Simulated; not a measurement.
Here is the system:

```yaml
crystal:
  lattice:
    - [4.06303, 0.00000, 0.00000]
    - [0.00000, 4.06303, 0.00000]
    - [0.00000, 0.00000, 4.06303]
  atoms:
    - { symbol: K, position: [0.00000, 0.00000, 0.00000] }
    - { symbol: Nb, position: [0.50000, 0.50000, 0.50000] }
    - { symbol: O, position: [0.00000, 0.50000, 0.50000] }
    - { symbol: O, position: [0.50000, 0.50000, 0.00000] }
    - { symbol: O, position: [0.50000, 0.00000, 0.50000] }
```

No spin polarisation.

All numbers come from PBEsol/PAW, no spin-orbit coupling. Settings: 8×8×8 k-points, 0.05 eV Fermi–Dirac smearing.

Question: Predict the width of the top valence band, pressure and smallest direct gap.

Answer: The width of the top valence band is 1.08 eV and the pressure is -9.55 GPa. The smallest direct gap comes out as 2.08 eV.

The cells carry an imposed strain or load. Whether these cells are dynamically stable was not tested. The cell was made from KNbO₃ in the cubic perovskite structure (space group Pm-3m, No. 221) by this change: isotropic strain +1.92 %. Many cubic perovskites are stable only at high temperature; tilts and polar distortions were not tested. This is not the structure that KNbO3 has at room temperature and ambient pressure.
